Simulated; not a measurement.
# How far PBE and r2SCAN part for CsBr, 5 layers

Start from CsBr in the CsCl type structure (space group Pm-3m, No. 221; a = 4.389 Å). Axes: x, y, z lie along the cube axes.

(Cell as relaxed with PBE.)

Levels (PAW): PBE (420 eV, no spin-orbit coupling); r2SCAN (500 eV, no SOC).

Each level relaxes its own structure.

```json
[
 {"base": "volume per atom", "PBE": "42.27 Å³", "r2SCAN": "40.41 Å³"},
 {"base": "lattice parameter a", "PBE": "4.389 Å", "r2SCAN": "4.323 Å"},
 {"base": "band gap", "PBE": "4.26 eV", "r2SCAN": "5.19 eV"}
]
```

Perturbation: a free-standing slab of 5 layers (10 atoms, 2 a layer) is cut normal to [110], with 15 Å of vacuum and the in-plane cell held at bulk.

```tsv
quantity	PBE	r2SCAN
gap character	direct at Γ	?
shift of the gap caused by the change	-0.44 eV	?
excess energy per area of both faces (slab less bulk energy over the cell's area: twice a surface energy)	0.25 J/m²	?
valence-band top at Γ (three highest levels, from the VBM)	0.00, 0.00, -0.31 eV	?
band gap	3.81 eV	?
```

Q: Given the PBE results, estimate those of r2SCAN.

A: 
- gap character, r2SCAN: direct at Γ
- shift of the gap caused by the change, r2SCAN: -0.52 eV
- excess energy per area of both faces (slab less bulk energy over the cell's area: twice a surface energy), r2SCAN: 0.34 J/m²
- valence-band top at Γ (three highest levels, from the VBM), r2SCAN: 0.00, 0.00, -0.32 eV
- band gap, r2SCAN: 4.67 eV

PBE's shift of the gap caused by the change lies 0.08 eV above r2SCAN's; PBE's excess energy per area of both faces lies 0.085 J/m² below r2SCAN's; PBE's band gap lies 0.86 eV below r2SCAN's; the two agree on the gap character. Neither level is exact; r2SCAN is the comparison here, not a measurement.

Slab and bulk use different k-meshes, which limits the precision of the excess energy. No phonon test of stability was made. Labels are those of the standard path for the cell's own space group.
